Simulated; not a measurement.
A computed series for KMgF3: response to strain

Consider KMgF3 in the cubic perovskite structure (space group Pm-3m, No. 221; a = 3.991 Å). Axes: x, y, z lie along the cube axes.

Strains are applied to the cell and any free atomic positions relax.

Method: Kohn–Sham DFT with the PBEsol functional, run with PAW and 420 eV plane waves, no spin-orbit coupling.

Notes on the quantities. pressure: mean of the normal stresses, compression positive.

```json
[
 {"case": "base", "smallest direct gap": "7.44 eV", "band gap": "7.12 eV", "pressure": "0.01 GPa"},
 {"case": "uniaxial strain ε_zz = +0.60 %", "smallest direct gap": "7.40 eV", "band gap": "7.07 eV", "pressure": "-0.42 GPa"},
 {"case": "uniaxial strain ε_zz = +1.80 %", "smallest direct gap": "___", "band gap": "___", "pressure": "-1.20 GPa"},
 {"case": "uniaxial strain ε_zz = +2.40 %", "smallest direct gap": "7.26 eV", "band gap": "6.93 eV", "pressure": "-1.56 GPa"},
 {"case": "uniaxial strain ε_zz = +3.00 %", "smallest direct gap": "7.22 eV", "band gap": "___", "pressure": "___"}
]
```

### Question
Fill in the withheld entries from the trend.

### Answer

- uniaxial strain ε_zz = +1.80 %, smallest direct gap: 7.31 eV
- uniaxial strain ε_zz = +1.80 %, band gap: 6.98 eV
- uniaxial strain ε_zz = +3.00 %, band gap: 6.89 eV
- uniaxial strain ε_zz = +3.00 %, pressure: -1.90 GPa

No phonon test of stability was made.
